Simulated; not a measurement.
All values below come from PBE (plane waves to 420 eV, PAW).

Host crystal: monoclinic ZrO2, with a band gap (PBE, scalar-relativistic without spin-orbit coupling).

Electrostatic potential energy of an electron, averaged over planes parallel to the surface, in eV from the highest filled level, for Se on a O site (surface) in a 2x1 cell of the 1x1 (100) surface of monoclinic ZrO2 (cut with top plane 2 O):

| z (Å) | V (eV) |
|---|---|
| 5.51 | 6.19 |
| 5.80 | 6.19 |
| 6.09 | 6.19 |
| 6.38 | 6.19 |
| 6.67 | 6.19 |
| 6.96 | 6.19 |
| 7.25 | 6.19 |
| 7.54 | 6.18 |
| 7.83 | 6.17 |
| 8.12 | 6.14 |
| 8.41 | 6.06 |
| 8.70 | 5.85 |
| 8.99 | 5.28 |
| 9.28 | 3.07 |
| 9.57 | -0.19 |
| 9.86 | -2.71 |
| 10.15 | -4.61 |
| 10.44 | -6.92 |
| 10.73 | -9.48 |
| 11.02 | -10.18 |
| 11.31 | -9.42 |
| 11.60 | -7.08 |
| 11.89 | -6.33 |
| 12.18 | -6.47 |
| 12.47 | -8.21 |
| 12.76 | -10.16 |
| 13.05 | -10.21 |
| 13.34 | -8.65 |
| 13.63 | -5.88 |
| 13.92 | -3.69 |
| 14.21 | -2.58 |
| 14.50 | -2.67 |
| 14.79 | -2.59 |
| 15.08 | -3.66 |
| 15.37 | -5.84 |
| 15.66 | -8.57 |
| 15.95 | -10.15 |
| 16.24 | -9.82 |
| 16.53 | -8.01 |
| 16.82 | -6.73 |
| 17.11 | -6.68 |
| 17.40 | -6.98 |
| 17.69 | -8.81 |
| 17.98 | -9.81 |
| 18.27 | -9.65 |
| 18.56 | -7.52 |
| 18.85 | -4.84 |
| 19.14 | -2.71 |
| 19.43 | -0.39 |
| 19.72 | 2.31 |
| 20.01 | 4.00 |
| 20.30 | 4.67 |
| 20.59 | 5.33 |
| 20.88 | 6.02 |
| 21.17 | 6.31 |
| 21.46 | 6.43 |
| 21.75 | 6.48 |
| 22.04 | 6.51 |
| 22.33 | 6.52 |
| 22.62 | 6.52 |
| 22.91 | 6.52 |
| 23.20 | 6.52 |
| 23.49 | 6.52 |
| 23.78 | 6.52 |
| 24.07 | 6.52 |

Model: 48-atom slab, 9.4 Å thick at the start (thin: gaps and levels are the slab's own), 2x4x1 mesh, Fermi-Dirac 0.01 eV, dipole correction, 4 atoms held, the rest relaxed; no symmetry held; no spin, no spin-orbit, no U.

Question: The surface cell has an area of 56.39 Å². What dipole along the normal does the step between the two vacuum levels imply?

Answer: the top vacuum level lies 0.33 eV above the bottom one; p = −ε₀ A ΔV (ε₀ = 0.005526 e/(V·Å)) gives -0.10 e·Å a cell.
